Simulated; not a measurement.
## What I on a F site, symmetric start does to LiF

Take a 16-atom supercell of LiF in the rock salt structure (space group Fm-3m, No. 225; a = 4.068 Å) at its relaxed geometry as the base.

Perturbation: one F atom is replaced by I, atoms relaxed at fixed cell.

Method: PBE/PAW, without spin-orbit coupling. k-mesh 5×5×5 (Γ-centred); smearing 0.01 eV (Fermi–Dirac).

```json
[
 {"quantity": "energy gained by relaxation", "base": "–", "changed": "3.21 eV", "shift": "–"},
 {"quantity": "largest displacement of a host atom from its site in the perfect cell", "base": "–", "changed": "0.23 Å", "shift": "–"},
 {"quantity": "mean distance from the defect site to its nearest host atoms", "base": "2.03 Å", "changed": "2.27 Å", "shift": "+0.235 Å"}
]
```

Final structure:

```
Li8IF7
1.0
    0.00000     4.06787     4.06787
    4.06787     0.00000     4.06787
    4.06787     4.06787     0.00000
I F Li
1 7 8
Direct
  0.00000   0.00000   0.00000
  0.00000   0.00000   0.50000
  0.00000   0.50000   0.00000
  0.00000   0.50000   0.50000
  0.50000   0.00000   0.00000
  0.50000   0.00000   0.50000
  0.50000   0.50000   0.00000
  0.50000   0.50000   0.50000
  0.25000   0.25000   0.25000
  0.27887   0.27887   0.72113
  0.27887   0.72113   0.27887
  0.27887   0.72113   0.72113
  0.72113   0.27887   0.27887
  0.72113   0.27887   0.72113
  0.72113   0.72113   0.27887
  0.75000   0.75000   0.75000
```

In so small a cell the defect repeats every few ångströms: this is an ordered compound, not a dilute defect. The defect started on the symmetric site and kept its symmetry, so it may sit on a saddle. Seeded moments were not kept for I on a F site. The defect cell is spin-polarised and ends with 0.0 μB.
